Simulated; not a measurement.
The parent structure is ZrS2 in the CdI2 type structure (space group P-3m1, No. 164; a = 3.635 Å, c = 5.720 Å; layered, stacked along the Cartesian z axis). Axes: x lies along a and z along c of the hexagonal cell.

The values are results of PBE-D3(BJ) (PAW, without spin-orbit coupling), not measurements.

Strains are applied to the cell and any free atomic positions relax.

One change was made to it. Results:

The shortest interatomic distance shrinks by 0.0093 Å, from 2.557 Å to 2.547 Å; the band gap falls by 0.10 eV (0.66 eV → 0.56 eV).

Name the change that was made.
A. uniaxial strain ε_xx = +2.00 %
B. uniaxial strain ε_xx = −2.50 %
C. uniaxial strain ε_xx = −0.50 %
D. uniaxial strain ε_xx = −1.50 %
E. uniaxial strain ε_xx = +0.50 %

D, uniaxial strain ε_xx = −1.50 %. For comparison, the band gap in the other runs: uniaxial strain ε_xx = +2.00 % gives 0.72 eV; uniaxial strain ε_xx = −0.50 % gives 0.63 eV; uniaxial strain ε_xx = +0.50 % gives 0.67 eV; uniaxial strain ε_xx = −2.50 % gives 0.49 eV.

Stability against distortions was not tested.
